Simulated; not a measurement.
## Au: response to strain and stress

The parent structure is Au in the fcc (Cu type) structure (space group Fm-3m, No. 225; relaxed with 0.1 eV smearing).

```xyz
1
Lattice="0.0000 2.0415 2.0415 2.0415 0.0000 2.0415 2.0415 2.0415 0.0000" Properties=species:S:1:pos:R:3 pbc="T T T"
Au     0.0000     0.0000     0.0000
```

Cartesian axes are those of the cell as printed.

Atoms relax in every strained cell; under uniaxial strain all other cell strains are held at zero, under biaxial strain the out-of-plane vector relaxes, under stress the whole cell.

Computed with PBEsol, PAW, 420 eV (scalar-relativistic without spin-orbit coupling).

Candidates:
(a) strain tensor (xx, yy, zz, yz, xz, xy) = (−0.12, −0.38, +0.43, −0.78, +0.43, −0.52) %
(b) uniaxial strain ε_yy = −2.44 %
(c) uniaxial strain ε_zz = +4.96 %
(d) biaxial strain −3.86 %, plane normal [110]

Notes on the quantities. energy relative to the base: free energy F.

Task: Order them by energy relative to the base, lowest first.

Result: (a) strain tensor (xx, yy, zz, yz, xz, xy) = (−0.12, −0.38, +0.43, −0.78, +0.43, −0.52) % (+1.0 meV/atom), (b) uniaxial strain ε_yy = −2.44 % (+6.5 meV/atom), (d) biaxial strain −3.86 %, plane normal [110] (+17 meV/atom), (c) uniaxial strain ε_zz = +4.96 % (+23 meV/atom)

Relaxations can't break the symmetry they start with, and stability was not tested.
